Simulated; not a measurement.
Take TiS2 in the CdI2 type structure (space group P-3m1, No. 164; a = 3.3606 Å, c = 5.5224 Å; layered, stacked along the Cartesian z axis) as the base.

The other end (x = 1) is TiSe2 in the CdI2 type structure (space group P-3m1, No. 164; layered, stacked along the Cartesian z axis): 20.54 Å³/atom, gap zero.

The values are results of PBE-D3(BJ) (PAW; 420 eV plane waves; no SOC), not measurements.

It is then changed as follows: a fraction x = 0.5 of the S sites is given to Se, ordered in a cell of 12 atoms (starting symmetry P1) and fully relaxed.

Tabulated Pauling electronegativity and covalent radius: S 2.58, 1.05 Å; Se 2.55, 1.20 Å.

Starting cell:

```
CELL_PARAMETERS angstrom
      0.00000    -5.95427     0.00000
     -3.43770     0.00000     5.64916
     -3.43770     0.00000    -5.64916
ATOMIC_POSITIONS crystal
  Ti 0.00000 0.00000 0.00000
  Ti 0.00000 0.50000 0.50000
  Ti 0.50000 0.75000 0.75000
  Ti 0.50000 0.25000 0.25000
  S  0.66667 0.12928 0.87072
  S  0.66667 0.62928 0.37072
  S  0.16667 0.87928 0.62072
  Se 0.16667 0.37928 0.12072
  Se 0.83333 0.12072 0.37928
  Se 0.83333 0.62072 0.87928
  S  0.33333 0.87072 0.12928
  Se 0.33333 0.37072 0.62928
```

Question: Estimate the effect on the mean first-shell distances and deviation of the volume from the linear.

Answer: The mean first-shell distances comes out as S–Ti 2.407 Å (end compound 2.409 Å), Se–Ti 2.544 Å (end compound 2.540 Å); the deviation of the volume from the linear (Vegard-type) interpolation is +0.4 %.

Each cell is one ordered arrangement of few atoms, which overstates ordering effects compared with a random alloy. Whether these cells are dynamically stable was not tested. All final runs are without spin polarisation. A zero or small gap of TiSeS and TiS2 can be the functional's error rather than a property of the material.
